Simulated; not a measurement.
## Response to strain in TiC

The parent structure is TiC in the rock salt structure (space group Fm-3m, No. 225; a = 4.261 Å; relaxed with 0.1 eV smearing). Axes: x, y, z lie along the cube axes.

Strains are applied to the cell and any free atomic positions relax; under biaxial strain the out-of-plane vector relaxes too.

Calculations: LDA, scalar-relativistic without spin-orbit coupling.

Candidates:
(a) biaxial strain +2.00 %, plane normal [001], relaxed out of plane
(b) biaxial strain −0.50 %, plane normal [001], relaxed out of plane
(c) biaxial strain +1.50 %, plane normal [001], relaxed out of plane
(d) biaxial strain +1.00 %, plane normal [001], relaxed out of plane
(e) biaxial strain +2.50 %, plane normal [001], relaxed out of plane

Notes on the quantities. energy relative to the base: free energy F.

### Question
Order them by energy relative to the base, highest first.

### Answer
(e) biaxial strain +2.50 %, plane normal [001], relaxed out of plane (+23 meV/atom), (a) biaxial strain +2.00 %, plane normal [001], relaxed out of plane (+15 meV/atom), (c) biaxial strain +1.50 %, plane normal [001], relaxed out of plane (+8.5 meV/atom), (d) biaxial strain +1.00 %, plane normal [001], relaxed out of plane (+3.8 meV/atom), (b) biaxial strain −0.50 %, plane normal [001], relaxed out of plane (+1.0 meV/atom)

Stability against distortions was not tested. All final runs are without spin polarisation.
